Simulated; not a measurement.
Effect of isotropic strain +2.00 % on Cs

Take Cs in the bcc (W type) structure (space group Im-3m, No. 229; a = 6.161 Å; relaxed with 0.1 eV smearing) as the base.

The change: the cell is scaled by 1.0200 in all directions, atoms relaxed at fixed cell.

All numbers come from PBE, PAW, 420 eV (spin-orbit coupling left out). Settings: 15×15×15 k-points, 0.1 eV Fermi–Dirac smearing.

The volume per atom increases by 7.16 Å³, from 116.94 Å³ to 124.10 Å³ and the space group remains Im-3m (No. 229). The energy increases by 2.5 meV/atom and the pressure falls from 0.0 GPa to -0.1 GPa (the stretched cell is under tension; the change is small because Cs is very soft). The band gap remains zero.

No phonon test of stability was made. All final runs are without spin polarisation.
